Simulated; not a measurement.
How far PBE and r2SCAN part for BP, x(Al) = 0.25, 8 atoms, Amm2

The parent structure is BP in the zinc blende structure (space group F-43m, No. 216; a = 4.548 Å).

(Cell as relaxed with PBE.)

Levels (PAW): PBE (420 eV, spin-orbit coupling left out); r2SCAN (500 eV, no SOC).

Each level relaxes its own structure.

| base | PBE | r2SCAN |
|---|---|---|
| volume per atom | 11.76 Å³ | 11.67 Å³ |
| lattice parameter a | 4.548 Å | 4.537 Å |
| band gap | 1.25 eV | 1.41 eV |

Now apply this change: a fraction x = 0.25 of the B sites is given to Al, ordered in a cell of 8 atoms (starting symmetry Amm2) and fully relaxed.

```
quantity                                  PBE  r2SCAN
-----------------------------  --------------  ------
mixing energy                  +0.262 eV/atom       ?
shortest interatomic distance         1.960 Å       ?
```

Predict the r2SCAN column.


- mixing energy, r2SCAN: +0.275 eV/atom
- shortest interatomic distance, r2SCAN: 1.956 Å

PBE's mixing energy lies 0.0131 eV/atom below r2SCAN's; PBE's shortest interatomic distance lies 0.004 Å above r2SCAN's (0.2 %). Neither level is exact; r2SCAN is the comparison here, not a measurement.

Each cell is one ordered arrangement of few atoms, which overstates ordering effects compared with a random alloy. No phonon test of stability was made.
